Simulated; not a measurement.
Starting geometry of a relaxation of a model of amorphous Si₂₄O₅₀Zr, as a machine-learned potential (CHGNet) left it. It is a model cell: composition and starting density were chosen by hand, and all elements were melted together.

```
CELL_PARAMETERS angstrom
     10.40539     0.00000     0.00000
      0.00000    10.40539     0.00000
      0.00000     0.00000    10.40539
ATOMIC_POSITIONS crystal
  Si 0.17543 0.90298 0.25547
  Si 0.11989 0.43139 0.91763
  Si 0.94936 0.73080 0.30981
  Si 0.88241 0.33133 0.04430
  Si 0.66547 0.71574 0.31543
  Si 0.76610 0.08649 0.15731
  Si 0.63930 0.42073 0.93562
  Si 0.41934 0.13916 0.47196
  Si 0.80922 0.76236 0.56514
  Si 0.73778 0.03694 0.56961
  Si 0.60191 0.18198 0.79592
  Si 0.07233 0.47676 0.19515
  Si 0.26955 0.00655 0.68190
  Si 0.26424 0.38509 0.40872
  Si 0.63121 0.93344 0.97040
  Si 0.33708 0.99455 0.99554
  Si 0.27044 0.75796 0.50466
  Si 0.38812 0.27584 0.94200
  Si 0.56903 0.98604 0.31715
  Si 0.66994 0.69106 0.79402
  Si 0.87505 0.21020 0.39904
  Si 0.20538 0.53025 0.65110
  Si 0.13671 0.13270 0.45770
  Si 0.47489 0.61126 0.62129
  O  0.80149 0.90684 0.62748
  O  0.16592 0.65474 0.56314
  O  0.65547 0.99322 0.44591
  O  0.80670 0.73361 0.24767
  O  0.68582 0.81293 0.88953
  O  0.74403 0.94963 0.08120
  O  0.53992 0.72134 0.71168
  O  0.64570 0.11701 0.66430
  O  0.86215 0.10361 0.28074
  O  0.24905 0.80494 0.35609
  O  0.01892 0.59379 0.28132
  O  0.03456 0.83839 0.23266
  O  0.63657 0.56297 0.87566
  O  0.68786 0.73039 0.47173
  O  0.26718 0.86524 0.61872
  O  0.44931 0.22304 0.80634
  O  0.24491 0.93437 0.11384
  O  0.75682 0.42491 0.03887
  O  0.41159 0.69032 0.50033
  O  0.12270 0.51996 0.05010
  O  0.47460 0.91489 0.00214
  O  0.36039 0.14721 0.03020
  O  0.93503 0.75122 0.46806
  O  0.85458 0.13081 0.53298
  O  0.11788 0.50947 0.78031
  O  0.58127 0.50422 0.58181
  O  0.19357 0.41247 0.54687
  O  0.63272 0.07250 0.90081
  O  0.79526 0.67358 0.69661
  O  0.39142 0.07931 0.61321
  O  0.40366 0.43761 0.38508
  O  0.78073 0.33191 0.38936
  O  0.35470 0.54288 0.69909
  O  0.61323 0.57295 0.28844
  O  0.14764 0.03068 0.34228
  O  0.98620 0.34633 0.92508
  O  0.27706 0.21801 0.43198
  O  0.61827 0.09889 0.21683
  O  0.82413 0.18662 0.05165
  O  0.14628 0.08316 0.60793
  O  0.18440 0.40746 0.27800
  O  0.42325 0.02652 0.36162
  O  0.57268 0.83661 0.26886
  O  0.49903 0.37563 0.99794
  O  0.96114 0.36857 0.17385
  O  0.03052 0.23913 0.42086
  O  0.27595 0.99487 0.84202
  O  0.25043 0.34448 0.91861
  O  0.53225 0.23784 0.45840
  O  0.68024 0.31448 0.82571
  Zr 0.60067 0.41995 0.41132
```

These are PBE, scalar-relativistic without spin-orbit coupling (plane waves to 420 eV, PAW) values and carry that method's errors. Sampling: the zone centre alone; Fermi-Dirac width 0.02 eV; no spin polarisation. The cell is held.

Cut-offs for bonds: Si-Si 2.60 Å, Si-O 1.92 Å, Si-Zr 2.93 Å, O-O 1.58 Å, O-Zr 2.65 Å, Zr-Zr 3.41 Å. Two cations that share two anions don't count as bonded, nor two that share one unless they lie closer than Si-Si 2.38 Å, Si-Zr 2.85 Å, Zr-Zr 3.32 Å.

Q: What does the relaxation do?

A: The energy falls by 1 meV/atom in 8 steps, and the largest force component goes from 0.47 to 0.020 eV/Å. Self-consistency was reached. Stress components of up to 2.2 GPa stay. Mean coordination at one set of cut-offs (metal atoms count anions alone where O, N, F or Cl are present): Si 4.00 to 4.00, O 2.02 to 2.02, Zr 5.00 to 5.00.

Q: Which 6 atoms move most, and how (Å, apart from the cell's own change and a common shift)?

A: 
```
atom     dx     dy     dz
----  -----  -----  -----
O32   -0.07  -0.20   0.07
O48   -0.13   0.13   0.04
O25    0.11   0.02  -0.06
O52    0.01   0.04   0.12
O73    0.00   0.01   0.12
O39   -0.11   0.00   0.02
```
